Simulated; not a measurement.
C interstitial started as a split pair with N in wurtzite GaN (start: split with N; 96-site cell, 2×2×2 shifted sampling). Computed with PBE, PAW (plane waves to 420 eV). Total energies of the localised charge states, counted from that of charge +2, and their image corrections (point charge with alignment); the host's valence-band maximum lies at 9.259 eV on the cells' energy zero and its gap is 1.71 eV.

```csv
charge,moment (μB),E − E(first) (eV),correction (eV)
+2,not spin-polarised,0.000,0.827
+1,1.0,10.661,0.261
0,not spin-polarised,21.771,0.000
```

### Question
Derive the transition levels above the valence-band maximum and say which of them are thermodynamic.

### Answer
A level is the Fermi energy at which two charges have equal formation energy: ε(q/q′) = [E(q′) + corr(q′) − E(q) − corr(q)] / (q − q′) − E_VBM.
ε(+2/+1) = [(10.661 + 0.261) − (0.000 + 0.827)] / 1 − 9.259 = 0.84 eV
ε(+1/0) = [(21.771 + 0.000) − (10.661 + 0.261)] / 1 − 9.259 = 1.59 eV
Thermodynamic levels at least 0.1 eV inside the gap: (+2/+1) at 0.84 eV; (+1/0) at 1.59 eV. They hold to tenths of an eV in this cell. Only the charges listed were compared. At charge −1 the carrier sat in host band states, shallow at most. The geometries come from one start. Flagged in the runs: a host whose relaxation on this sampling wasn't shown to rest, a strain field that reaches the edge of the cell.
